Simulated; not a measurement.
Tunnelling through a barrier is set by its complex band structure: the current falls as exp(−2κd) with the smallest κ.

```
Al2MgO4
1.0
    5.82797     0.00000     0.00000
    0.00000     5.82797     0.00000
    2.91399    -2.91399     4.12100
Mg Al O
2 4 8
Direct
  0.75000   0.75000   0.50000
  0.00000   0.00000   0.00000
  0.87500   0.37500   0.75000
  0.37500   0.37500   0.25000
  0.37500   0.37500   0.75000
  0.37500   0.87500   0.25000
  0.13872   0.58384   0.72256
  0.16616   0.61128   0.22256
  0.13872   0.13872   0.72256
  0.61128   0.61128   0.22256
  0.58384   0.13872   0.27744
  0.61128   0.16616   0.77744
  0.13872   0.13872   0.27744
  0.61128   0.61128   0.77744
```

Space group of this cell: Fd-3m, spinel. The cell is strained (all lengths scaled by 1.02); by r2SCAN its mean pressure is -10.7 GPa.

Transport runs along the normal of the first two printed cell vectors, the (001) plane of the conventional cell.

The gap is the functional's own. No spin-orbit coupling. Mid-gap values are interpolated on the energy grid.

Problem. Estimate the band gap and the smallest decay constant κ at mid-gap that r2SCAN returns for this system.

Solution. Gap 5.65 eV on a 8×8×8 mesh; κ = 0.381 1/Å, at the zone centre.
